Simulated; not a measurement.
For GeS2 (model structure, started from the fluorite type, Fm-3m, No. 225, 3 atoms in the cell), PBEsol (PAW) gives:

| Item | Value |
|---|---|
| equilibrium lattice constant a | 6.103 Å |
| enthalpy of formation | 0.330 eV/atom |

**Question.** What does PBE-D3(BJ) (plane waves, PAW) give for the same quantities?

**Answer.** 
- lattice constant a: 6.130 Å (goes up by 0.4 %)
- formation enthalpy: 0.334 eV/atom (grows by 0.004 eV/atom)

Changes are worked out from the printed values.

Unless a cell is named, each level is at its own relaxed cell (PBEsol 18.95, PBE-D3(BJ) 19.19 Å³/atom).

The program's density-functional and Hartree–Fock values are scalar-relativistic unless marked +SOC, with PAW data made under PBE.

A model structure was made by putting elements into a prototype or built by hand; it is no filed structure, need not be a known phase, and can be a saddle point held by its symmetry.
